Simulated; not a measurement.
**A self-consistent single point of a (110) slab of CsAu (cut from a parent of space group no. 221; 8 atoms in the cell) with the unnamed code**

Computed with LDA (PW92), default PAW files made with PBE (plane waves; the unnamed code).

This input was run:

Unnamed-code input:
```yaml
# AuCs
crystal:
  lattice:
    - [4.304264, 0.000000, 0.000000]
    - [0.000000, 6.087149, 0.000000]
    - [0.000000, 0.000000, 23.130702]
  atoms:
    - { symbol: Cs, position: [0.000000, 0.500000, 0.302628] }
    - { symbol: Au, position: [0.500000, 0.000000, 0.302628] }
    - { symbol: Cs, position: [0.000000, 0.000000, 0.434211] }
    - { symbol: Au, position: [0.500000, 0.500000, 0.434211] }
    - { symbol: Cs, position: [0.000000, 0.500000, 0.565794] }
    - { symbol: Au, position: [0.500000, 0.000000, 0.565794] }
    - { symbol: Cs, position: [0.000000, 0.000000, 0.697372] }
    - { symbol: Au, position: [0.500000, 0.500000, 0.697372] }
basis:
  ecutwfc: 420.0
kpoints:
  mp_grid: { grid: [4, 3, 1] }
hamiltonian:
  xc: lda
  pseudopotentials: { kind: paw }
scf:
  occupations: { method: fermi_dirac, width: 0.02 }
output:
  forces: true
  eigenvalues: true
  stress: true
```

The program printed (abridged):

```
WARN the atoms were moved onto the symmetric positions of the space group found under crystal.symmetry.tolerance 1.0e-5 (fractional …
WARN dft: RAYON_NUM_THREADS=1 ignored (pool sized by the plan → 1); use --threads N
Pseudopotentials: kind: paw
Pseudopotential: Cs, paw, valence charge 9
Pseudopotential: Au, paw, valence charge 19
Crystal: 8 atoms, lattice volume = 606.040 Å³
Basis set: ecut = 420 eV, 11887 PW (Γ)
Bands: 68, of which v1, the nominal top of the filled ones, is band 56 counted from 1 (55 counted from 0)
Symmetry: 8 space group operations
Space group: Pmma (ITA 51), of the structure as read, at distance tolerance 8.5e-5 Å
k-points: 6 of 12
PAW frozen core: Cs, regenerated for the run's functional, and the local potential with it
PAW frozen core: Au, regenerated for the run's functional, and the local potential with it
Initial density: superposition of atomic densities (neutral atoms: chi_scale 0, normalization atom), corrected by the library's trained network
Initial wavefunctions: pseudopotential atomic-orbital guess
Eigensolver: davidson
Functional: x = slater, c = lda
SCF iter   1: F=—  HF=-73479.466656 eV  |F-HF|=—  |Δ(HF+E_count)|=         —  Δρ=2.66e-3  dr2=5.88e-2  ethr=1.77e-3  ⟨swp⟩=10.5  Hψ=1966  notcnv=0  defer=2
all-band conjugate gradients solve this SCF's bands
preconditioner: auto → Resta (q_TF=auto, 2.059 Å⁻¹)
SCF iter   2: F=—  HF=-73479.455984 eV  |F-HF|=—  |Δ(HF+E_count)|=   1.07e-2  Δρ=1.31e-3  dr2=9.86e-3  ethr=5.25e-5  ⟨swp⟩=3.0  Hψ=772  notcnv=0  defer=38
SCF iter   3: F=—  HF=-73479.454381 eV  |F-HF|=—  |Δ(HF+E_count)|=   1.60e-3  Δρ=2.93e-4  dr2=4.99e-4  ethr=8.81e-6  ⟨swp⟩=2.2  Hψ=616  notcnv=0  defer=38
SCF iter   4: F=—  HF=-73479.454500 eV  |F-HF|=—  |Δ(HF+E_count)|=   1.19e-4  Δρ=7.49e-5  dr2=6.22e-5  ethr=4.46e-7  ⟨swp⟩=2.2  Hψ=546  notcnv=0  defer=38
SCF iter   5: F=—  HF=-73479.454413 eV  |F-HF|=—  |Δ(HF+E_count)|=   8.65e-5  Δρ=2.90e-5  dr2=1.06e-5  ethr=5.56e-8  ⟨swp⟩=2.0  Hψ=575  notcnv=0  defer=38
SCF iter   6: F=—  HF=-73479.454413 eV  |F-HF|=—  |Δ(HF+E_count)|=   1.03e-7  Δρ=8.31e-6  dr2=5.31e-7  ethr=9.45e-9  ⟨swp⟩=2.0  Hψ=577  notcnv=0  defer=38
SCF iter   7: F=—  HF=-73479.454413 eV  |F-HF|=—  |Δ(HF+E_count)|=   1.84e-7  Δρ=3.17e-6  dr2=1.22e-7  ethr=8.93e-11  ⟨swp⟩=13.2  Hψ=2079  notcnv=0
SCF iter   8: F=-73479.454413 eV  HF=-73479.454413 eV  |F-HF|=1.14e-9  |Δ(HF+E_count)|=   1.55e-8  Δρ=7.03e-7  dr2=5.53e-9  ethr=8.93e-11  ⟨swp⟩=4.0  Hψ=1221  notcnv=0
SCF 1 converged in 8 iterations: F = -73479.454413 eV  dr2 = 5.53e-9
SCF converged after 8 iterations
Free energy (F): -73479.454413 eV
Harris-Foulkes:  -73479.454413 eV  (|F-HF|=1.14e-9)
Internal energy: -73479.454413 eV  (E = F + TS)
E sigma→0 (E₀):  -73479.454413 eV
Fermi energy:    1.930352 eV
--- Per-component energies (eV) ---
  E_band       = -2442.077308
  E_kinetic    = 3000.656832
  E_local      = -53044.323631  (includes V_loc(G=0)·N_el)
  E_nonlocal   = 453.596991
  E_hartree    = 25160.766363
  E_xc         = -1593.660186
  E_vxc        = -1600.697051  (∫ρ·V_xc dr)
  E_paw        = -57309.855510  (= ΣΔE_a)
  E_vpaw       = -1572.845817  (= ΣTr[D̂ρ^β])
  E_aug_tail   = 0.005187  (compensation charges beyond the density's cutoff)
  E_ewald      = 9850.186444
  E_core_change = 3.173096  (= ΣΔE_core)
  E_smearing   = -0.000000  (= −TS)
  E_closure    = -0.000000  (closes the sum)
  Σ components = -73479.454413   (vs F -73479.454413, Δ=0.00e0)
--- Forces (eV/Å), atoms counted from 1 ---
  atom   1  Cs     0.00000000    -0.00000000     0.19276212
  atom   2  Au    -0.00000000    -0.00000000     0.26493010
  atom   3  Cs    -0.00000000    -0.00000000    -0.03525013
  atom   4  Au     0.00000000    -0.00000000    -0.04254037
  atom   5  Cs     0.00000000    -0.00000000     0.03525013
  atom   6  Au    -0.00000000    -0.00000000     0.04254037
  atom   7  Cs    -0.00000000    -0.00000000    -0.19276212
  atom   8  Au     0.00000000    -0.00000000    -0.26493010
  max |Σ_I F_I| component: 1.56e-22 eV/Å
--- Stress (GPa, compression-positive) ---
       -1.089486      -0.000000       0.000000
       -0.000000      -1.700491      -0.000000
        0.000000      -0.000000      -1.042128
  P = ⅓ Tr σ = -1.2774 GPa (-12.774 kbar)
  The stress holds the Pulay correction. Without it, at fixed plane waves, as pw.x and ABINIT print it: P = -1.2804 GPa
--- Band table (eV; the first three rows and the last of 6) ---
  k-point 0: bands = ["-102.1993", "-102.1993", "-101.9192", "-101.9192", "-53.5252", "-53.5251", "-53.5230", "-53.5230", "-53.5176", "-53.5174", "-53.2813", "-53.2813", "-53.2304", "-53.2304", "-53.2211", "-53.2211", "-20.2658", "-20.2657", [...]
  k-point 1: bands = ["-102.1993", "-102.1993", "-101.9192", "-101.9192", "-53.5252", "-53.5251", "-53.5230", "-53.5230", "-53.5176", "-53.5175", "-53.2813", "-53.2813", "-53.2304", "-53.2304", "-53.2211", "-53.2211", "-20.2640", "-20.2639", [...]
  k-point 2: bands = ["-102.1993", "-102.1993", "-101.9192", "-101.9192", "-53.5252", "-53.5251", "-53.5232", "-53.5232", "-53.5176", "-53.5174", "-53.2813", "-53.2813", "-53.2305", "-53.2305", "-53.2211", "-53.2211", "-20.2435", "-20.2434", [...]
  k-point 5: bands = ["-102.1993", "-102.1993", "-101.9192", "-101.9192", "-53.5252", "-53.5251", "-53.5234", "-53.5234", "-53.5176", "-53.5175", "-53.2813", "-53.2813", "-53.2307", "-53.2307", "-53.2211", "-53.2211", "-20.2200", "-20.2200", [...]
```

The run converged in 8 iterations.

The starting cell comes from a database of computed structures (which also holds hypothetical and non-ambient phases and stackings), without a prior relaxation at this level. The slab is cut from that crystal, and its faces are unrelaxed. Its lattice was rescaled by up to half a per cent. Spin-orbit coupling is off.
